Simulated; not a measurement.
VAs (Pnma), PBEsol, DFPT electron-phonon coupling, linearised Boltzmann equation. Phonon-limited resistivity 67.9 μΩ·cm at 300 K along z (a = (5.78, 0.00, 0.00) Å; b = (0.00, 3.27, 0.00) Å; c = (0.00, 0.00, 6.21) Å), 93.8 μΩ·cm at 400 K.

Q: Estimate the electronic thermal conductivity at 300 K by the Wiedemann-Franz law (L₀ = 2.44×10⁻⁸ W·Ω/K²).

A: L₀T/ρ = 2.44×10⁻⁸ × 300/(67.9×10⁻⁸) = 10.8 W/(m·K). Inelastic scattering puts the true Lorenz number somewhat under L₀ near and below the Debye temperature.

Q: What temperature coefficient of resistance follows, and how does it compare with 1/T?

A: (ρ₄₀₀ − ρ₃₀₀)/(100 K × ρ₃₀₀) = 3.81×10⁻³ K⁻¹, against 1/T = 3.33×10⁻³ K⁻¹ for a resistivity proportional to T. It lies higher because phonons are still being populated at 300 K; impurities would add a constant and lower it.

Q: What is the classical skin depth at 100 GHz (nonmagnetic, μ₀ = 1.257×10⁻⁶ H/m)?

A: δ = √(ρ/(π f μ₀)) = 1310 nm.

A metal at this level (no band gap). Only scattering by harmonic phonons is included (no impurities, grain boundaries, electron-electron scattering or thermal expansion). Spin-orbit coupling is left out. Halving the electron mesh (16x24x16) moves the resistivity by up to 9 % at 300 K. Smearing 0.20 eV; phonons on a 3x4x3 q mesh, which this run doesn't test.

Computed structure with no diffraction record at hand here (it may be known, metastable or hypothetical): VAs (Pnma). Treated as nonmagnetic (a ferromagnetic start lost its moment, other orders weren't tried): VAs (Pnma).
